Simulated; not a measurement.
**SnSeS (P3m1, No. 156, 3 atoms in the cell; start mp-1218912): properties by level of theory**

```json
[
 {"level (code)": "PBEsol", "equilibrium lattice constant a (Å)": "3.734", "c axis length (Å)": "6.108", "cohesive energy (eV/atom)": "3.69"},
 {"level (code)": "PBE-D3(BJ)", "equilibrium lattice constant a (Å)": "3.754", "c axis length (Å)": "5.912", "cohesive energy (eV/atom)": "3.62"},
 {"level (code)": "r²SCAN", "equilibrium lattice constant a (Å)": "3.758", "c axis length (Å)": "6.395", "cohesive energy (eV/atom)": "3.36"},
 {"level (code)": "r²SCAN+rVV10", "equilibrium lattice constant a (Å)": "3.744", "c axis length (Å)": "6.099", "cohesive energy (eV/atom)": "3.55"}
]
```

Caveats: the relaxation could not lower the start's symmetry, so the cell can be a saddle point above a distorted one (PBEsol, PBE-D3(BJ), r²SCAN, r²SCAN+rVV10). The program's density-functional and Hartree–Fock values are scalar-relativistic unless marked +SOC, with PAW data made under PBE.

Free atoms are spin-polarised, in the lowest state found; at levels without +SOC their spin–orbit coupling is left out.

Computed values are for the static lattice.

A start named mp-… is a Materials Project structure, which need not be a measured phase.

The program is a code for electronic structure.
